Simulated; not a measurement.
System: ZnTe (within 0.1 Å of F-43m, No. 216, 6 atoms in the cell; start mp-571195). Method: r²SCAN+rVV10 (PAW).

Run with plane-wave cutoff 560 eV, 12×12×4 k mesh (along the axes of the cell as run), Fermi–Dirac smearing 0.01 eV, scalar-relativistic PAW data made under PBE.

Cell (relaxed at this level):

```cif
data_Te3Zn3
_chemical_formula_sum 'Zn3 Te3'
_space_group_name_H-M_alt 'P 1'
_space_group_IT_number 1
_cell_length_a 4.30098
_cell_length_b 4.30098
_cell_length_c 10.53472
_cell_angle_alpha 90.000
_cell_angle_beta 90.000
_cell_angle_gamma 120.000
loop_
_space_group_symop_operation_xyz
  'x, y, z'
loop_
_atom_site_label
_atom_site_type_symbol
_atom_site_fract_x
_atom_site_fract_y
_atom_site_fract_z
_atom_site_occupancy
Zn1 Zn 0.66667 0.66655 0.69333 1
Zn2 Zn 0.33345 0.00012 0.02667 1
Zn3 Zn 0.99988 0.33333 0.36000 1
Te1 Te 0.66657 0.66666 0.44333 1
Te2 Te 0.33334 0.99991 0.77666 1
Te3 Te 0.00009 0.33343 0.10999 1
```

What does this level give for the band gap?


* **band gap**: 1.83 eV (on the SCF k mesh)

Spin–orbit coupling is not included; with these elements it can move the gap by several tenths of an eV or more.

Computed values are for the static lattice.

It cost about 7 core-minutes (a rough figure) of CPU time.

A start named mp-… is a Materials Project structure, which need not be a measured phase.
